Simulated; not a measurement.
Amorphous alumina (Al32O48), 80 atoms at 2.95 g/cm³, one PBE-relaxed geometry, zone centre. Methods: PBE, scalar-relativistic without spin-orbit coupling; r2SCAN, scalar-relativistic without spin-orbit coupling; HSE06, scalar-relativistic without spin-orbit coupling. Plane waves to 420 eV (r2SCAN 500 eV); exact exchange is cut at the cell's faces. At PBE the levels at the filled edge of the gap are localised (band-tail or defect states), and the nearest spread-out levels lie 4.1 eV apart at the zone centre. All rungs ran without spin polarisation.

Preparation: random packing, a CHGNet melt and quench, and a DFT relaxation. O atoms were pushed apart under 1.9 Å during the dynamics, to hinder bonds among them. It is the lowest in DFT energy of 2 quenches. It is a model cell: composition and starting density were chosen by hand, and all elements were melted together. No dispersion term was used. Its density started from a set value of 3.04 and ended at 2.95 g/cm³. Cooling (nominally 280 K/ps over its main leg) ran many orders faster than in experiment, which tends to leave more defects and strain. One small periodic cell is one sample of the glass; other quenches scatter about these values. The volume was free in the relaxation, at fixed shape. Stress components on the final sampling reach 1.0 GPa.

The relaxation ran on the zone centre alone. At PBE the level gap is 3.36 eV on a 2×2×2 Γ-centred mesh, and the spacing at the zone centre alone 3.41 eV.

Problem. What zone-centre spacing does r2SCAN give, roughly?

Solution. 4.02 eV (+0.60 eV against PBE).

Problem. What zone-centre spacing does HSE06 give, roughly?

Solution. 5.09 eV (+1.67 eV against PBE).

The highest filled and the lowest empty state spread over these numbers of atoms (participation numbers): PBE: 7.9 and 71.4; r2SCAN: 7.2 and 70.8; HSE06: 6.8 and 70.8.
